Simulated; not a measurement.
For TaN (P-62m, No. 189), PBE-D3(BJ) (plane waves, PAW) gives:

- lattice parameter a: 5.190 Å
- lattice parameter c: 2.903 Å

### Question
What does r²SCAN (PAW) give for the same quantities?

### Answer

- lattice constant a: 5.202 Å (rises by 0.2 %)
- lattice parameter c: 2.908 Å (goes up by 0.2 %)

Changes are worked out from the printed values.

Unless a cell is named, each level is at its own relaxed cell (PBE-D3(BJ) 11.29, r²SCAN 11.36 Å³/atom).

Levels without +SOC leave out spin–orbit coupling, which shifts energies and cells of such heavy elements.

The program's density-functional and Hartree–Fock values are scalar-relativistic unless marked +SOC, with PAW data made under PBE.
